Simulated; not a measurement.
A geometry from early in the relaxation of Ti on the 1x1 (111) surface of fcc Al, one in a 2x2 cell, started at the site 'top Al'.

```xyz
17
Lattice="5.7162 0.0000 0.0000 -2.8581 4.9504 0.0000 0.0000 0.0000 26.5000" Properties=species:S:1:pos:R:3 pbc="T T T"
Al     0.0000     1.6501     9.7631
Al    -1.4290     4.1253     9.7631
Al     2.8581     1.6501     9.7631
Al     1.4290     4.1253     9.7631
Al     1.4290     0.8251    12.1036
Al     0.0000     3.3003    12.1036
Al     4.2871     0.8251    12.1036
Al     2.8581     3.3003    12.1036
Al     0.0000     0.0000    14.3964
Al    -1.4290     2.4752    14.3964
Al     2.8581     0.0000    14.3964
Al     1.4290     2.4752    14.3964
Al     0.0000     1.6501    16.7369
Al    -1.4290     4.1253    16.7369
Al     2.8581     1.6501    16.7369
Al     1.4290     4.1253    16.7369
Ti     0.0000     1.6501    19.6169
```

Set-up: 17 atoms, 7.0 Å thick at the start under the adsorbate (thin: gaps and levels are the slab's own); mesh 6x6x1; 0.1 eV smearing; dipole correction on; one frame; held to the start's symmetry, so lower structures may exist; spin-polarised, no spin-orbit, no U, no dispersion correction.

Question: Which of the free atoms feel forces over three tenths of the largest in PBE, and what are they? Held atoms (counted from 1): 1, 2, 3, 4, 5, 6, 7, 8.

Answer: 

| atom | Fx (eV/Å) | Fy | Fz |
|---|---|---|---|
| Ti17 | 0.00 | 0.00 | -1.16 |
